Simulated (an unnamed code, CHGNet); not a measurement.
## Volume per atom of Si₃Ru₂ (Pbcn, No. 60) at several levels of theory

No measured value is used here.

| level (code) | value (Å³/atom) |
|---|---|
| CHGNet 0.3.0 (CHGNet) | 14.02 |
| LDA (unnamed code) | ___ |
| PBE (unnamed code) | ___ |
| PBEsol (unnamed code) | 13.59 |
| PBE-D3(BJ) (unnamed code) | ___ |
| PBE-D4 (unnamed code) | 13.59 |
| r²SCAN (unnamed code) | 13.73 |
| r²SCAN-D4 (unnamed code) | 13.61 |
| r²SCAN+rVV10 (unnamed code) | 13.65 |

**Question.** Fill in the missing entries.

**Answer.** 
- LDA (unnamed code), value (Å³/atom): 13.37
- PBE (unnamed code), value (Å³/atom): 13.95
- PBE-D3(BJ) (unnamed code), value (Å³/atom): 13.54

CHGNet 0.3.0, LDA, PBE, PBEsol, PBE-D3(BJ), PBE-D4, r²SCAN, r²SCAN-D4, r²SCAN+rVV10: the relaxation could not lower the start's symmetry, so the cell can be a saddle point above a distorted one. The unnamed code's density-functional and Hartree–Fock values are scalar-relativistic unless marked +SOC, with PAW data made under PBE.

Machine-learned potentials (CHGNet 0.3.0) are trained on DFT data, which may include these solids.
